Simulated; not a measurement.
Consider a 16-atom cell of Zn(S,Se) started in the wurtzite structure, site fractions S 0.500, Se 0.500, short-range order -0.17 among the nearest mixed sites of the first mixed sublattice (0 is random, a negative value favours unlike neighbours), space group P1 at the end. Its start:

```yaml
crystal:
  lattice:
    - [7.90204, -0.00001, -0.00027]
    - [-0.00001, 6.84314, 0.00011]
    - [-0.00022, 0.00010, 6.48644]
  atoms:
    - { symbol: Zn, position: [0.99004, 0.32764, 0.01063] }
    - { symbol: Zn, position: [0.50959, 0.32742, 0.99556] }
    - { symbol: Zn, position: [0.24964, 0.83117, 0.01488] }
    - { symbol: Zn, position: [0.75043, 0.84719, 0.01104] }
    - { symbol: Zn, position: [0.24013, 0.16100, 0.49251] }
    - { symbol: Zn, position: [0.75943, 0.16077, 0.50623] }
    - { symbol: Zn, position: [0.50117, 0.68022, 0.49231] }
    - { symbol: Zn, position: [0.99927, 0.66484, 0.48952] }
    - { symbol: S, position: [0.99742, 0.33263, 0.37473] }
    - { symbol: Se, position: [0.50300, 0.33170, 0.37529] }
    - { symbol: S, position: [0.24690, 0.83197, 0.37690] }
    - { symbol: S, position: [0.75330, 0.83655, 0.37524] }
    - { symbol: Se, position: [0.24670, 0.16591, 0.87429] }
    - { symbol: S, position: [0.75286, 0.16499, 0.87281] }
    - { symbol: Se, position: [0.50331, 0.67061, 0.87374] }
    - { symbol: Se, position: [0.99680, 0.66539, 0.87231] }
```

The mixing enthalpy is taken against the end members in the wurtzite type (which need not be the stable form of ZnS and ZnSe), relaxed in the same cell and mesh.

Methods: PBE (plane waves to 420 eV, PAW); HSE06 (plane waves to 420 eV, PAW). Geometries and values that name no level are of the first. Scalar-relativistic, without spin–orbit coupling; PBE gaps are too small against experiment. Its k-point mesh 3×4×4, Fermi–Dirac width 0.01 eV. HSE06 ran on meshes of its own (2×3×3); its edges and gaps are taken over the mesh and over extra points off it, mostly where PBE has its edges.

Question: Predict the alloy's volume, bond lengths, mixing enthalpy and gap.

Answer: 
| Property | Value |
|---|---|
| volume per atom | 21.81 Å³ |
| S–Zn bonds (within 1.22 times the sum of covalent radii) | 2.372 Å on average, from 2.352 to 2.390 (16) |
| Se–Zn bonds (within 1.22 times the sum of covalent radii) | 2.470 Å on average, from 2.453 to 2.489 (16) |
| mixing enthalpy per site of the mixed sublattice | 15 meV |
| departure of the mean lattice parameter from Vegard's line | under 0.15 %, inside the noise of the relaxations |
| PBE gap over the mesh and listed points off it | 1.54 eV |
| HSE06 gap (2×3×3 mesh) | 2.68 eV |
| gap bowing from this cell (HSE06) | 0.4 eV |
